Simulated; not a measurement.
A 64-atom cell of Y on the Ti site in rock-salt TiN, charge 0, off equilibrium (a step of a relaxation). These are PBE, PAW (plane waves to 420 eV) values and carry that method's errors. 4×4×4 shifted k-points, no spin polarisation. The relaxation began from host sites. No random moves were made, so the site's symmetry is held.

```
64
Lattice="8.494 0.000 0.000 0.000 8.494 0.000 0.000 0.000 8.494" Properties=species:S:1:pos:R:3 pbc="T T T"
Y      0.000     0.000     0.000
Ti     0.000     2.138     2.138
Ti     2.138     0.000     2.138
Ti     2.138     2.138     0.000
N      0.000     0.000     2.211
N      0.000     2.211     0.000
N      2.211     0.000     0.000
N      2.127     2.127     2.127
Ti     0.000     0.000     4.247
Ti     0.000     2.138     6.356
Ti     2.138     0.000     6.356
Ti     2.123     2.123     4.247
N      0.000     0.000     6.282
N      0.000     2.124     4.247
N      2.124     0.000     4.247
N      2.127     2.127     6.367
Ti     0.000     4.247     0.000
Ti     0.000     6.356     2.138
Ti     2.123     4.247     2.123
Ti     2.138     6.356     0.000
N      0.000     4.247     2.124
N      0.000     6.282     0.000
N      2.124     4.247     0.000
N      2.127     6.367     2.127
Ti     0.000     4.247     4.247
Ti     0.000     6.356     6.356
Ti     2.123     4.247     6.371
Ti     2.123     6.371     4.247
N      0.000     4.247     6.370
N      0.000     6.370     4.247
N      2.123     4.247     4.247
N      2.127     6.367     6.367
Ti     4.247     0.000     0.000
Ti     4.247     2.123     2.123
Ti     6.356     0.000     2.138
Ti     6.356     2.138     0.000
N      4.247     0.000     2.124
N      4.247     2.124     0.000
N      6.282     0.000     0.000
N      6.367     2.127     2.127
Ti     4.247     0.000     4.247
Ti     4.247     2.123     6.371
Ti     6.356     0.000     6.356
Ti     6.371     2.123     4.247
N      4.247     0.000     6.370
N      4.247     2.123     4.247
N      6.370     0.000     4.247
N      6.367     2.127     6.367
Ti     4.247     4.247     0.000
Ti     4.247     6.371     2.123
Ti     6.371     4.247     2.123
Ti     6.356     6.356     0.000
N      4.247     4.247     2.123
N      4.247     6.370     0.000
N      6.370     4.247     0.000
N      6.367     6.367     2.127
Ti     4.247     4.247     4.247
Ti     4.247     6.371     6.371
Ti     6.371     4.247     6.371
Ti     6.371     6.371     4.247
N      4.247     4.247     6.371
N      4.247     6.371     4.247
N      6.371     4.247     4.247
N      6.367     6.367     6.367
```

**Question.** Which atoms (counted from 1) feel the largest forces, and how much energy is released by the end of this relaxation?

**Answer.** 
| atom | Fx | Fy | Fz | size (eV/Å) |
|---|---|---|---|---|
| N6 | 0.00 | 0.36 | 0.00 | 0.36 |
| N7 | 0.36 | 0.00 | 0.00 | 0.36 |
| N5 | 0.00 | 0.00 | 0.36 | 0.36 |
| N13 | 0.00 | 0.00 | -0.36 | 0.36 |
| N22 | 0.00 | -0.36 | 0.00 | 0.36 |
| N39 | -0.36 | 0.00 | 0.00 | 0.36 |
Relaxation lowers the energy by 0.075 eV.
